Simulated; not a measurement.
**PBE against other levels and measurement: L1₀ (CuAu-type) TiAl**

Programs: an electronic-structure code.

```
property                                PBE     LDA   HSE06  reference  PBE less reference
-----------------------------------  ------  ------  ------  ---------  ------------------
equilibrium lattice constant a (Å)    2.823   2.765   2.801     2.826*             -0.11 %
lattice parameter c (Å)               4.074   4.002   4.088     4.077*             -0.07 %
bulk modulus B0 (GPa)                   113     127       –          –                   –
cohesive energy (eV/atom)              4.76    5.65       –      4.51*       +0.25 eV/atom
elastic constant C33 (GPa)              171     182     196        183              -6.6 %
elastic constant C44 (GPa)              112     125     125        109              +2.8 %
Voigt–Reuss–Hill bulk modulus (GPa)     114     127     122          –                   –
polycrystal shear modulus (GPa)        69.4    71.0    84.5          –                   –
formation enthalpy (eV/atom)         -0.406  -0.423  -0.451     -0.38*      -0.026 eV/atom
```

It does well for the elastic constant C44 (+2.8 %). In between, or not called against an uncorrected reference: lattice constant a (-0.11 %), lattice parameter c (-0.07 %), cohesive energy (+0.25 eV/atom), elastic constant C33 (-6.6 %), formation enthalpy (-0.026 eV/atom). Where no measured value is used, PBE differs from LDA by -11.0 % in the bulk modulus; from HSE06 by -6.6 % in the Voigt–Reuss–Hill bulk modulus; from HSE06 by -17.9 % in the Voigt–Reuss–Hill shear modulus.

A star marks values at room or unstated temperature without corrections; heat and zero-point motion as a rule enlarge cells and lower moduli and gaps.

Low-temperature values still hold zero-point motion unless their source removed it.

Called good within 5.0 % for the elastic constant C33, 5.0 % for the elastic constant C44.

Called well off beyond 12.5 % for the elastic constant C33, 12.5 % for the elastic constant C44, 0.142 eV/atom for the formation enthalpy (bounds picked here from the quality of each reference); against an uncorrected reference the lattice constant a is called beyond 0.5 % where a correction would as a rule widen the miss, else beyond 3 %; against an uncorrected reference the lattice parameter c is called beyond 1 % where a correction would as a rule widen the miss, else beyond 3 %.

Free atoms are spin-polarised, in the lowest state found; at levels without +SOC their spin–orbit coupling is left out.

Differences are worked out from the printed values.

The references are measured values: lattice constant a temperature unstated, lattice parameter c temperature unstated, cohesive energy temperature unstated, elastic constant C33 low temperature, elastic constant C44 low temperature, formation enthalpy temperature unstated.

Unless a row names a cell, each level is at its own relaxed cell.

Caveats: exact exchange on metals is sensitive to the k mesh and can open a false gap (HSE06); hybrids on metals are sensitive to the k mesh (HSE06); the run warned that the count of filled bands differs between k points (HSE06). The program's density-functional and Hartree–Fock values are scalar-relativistic unless marked +SOC, with PAW data made under PBE.

References as tabulated in Zope and Mishin (2003), arXiv:cond-mat/0306298; Qi et al. (2023), arXiv:2305.11825.
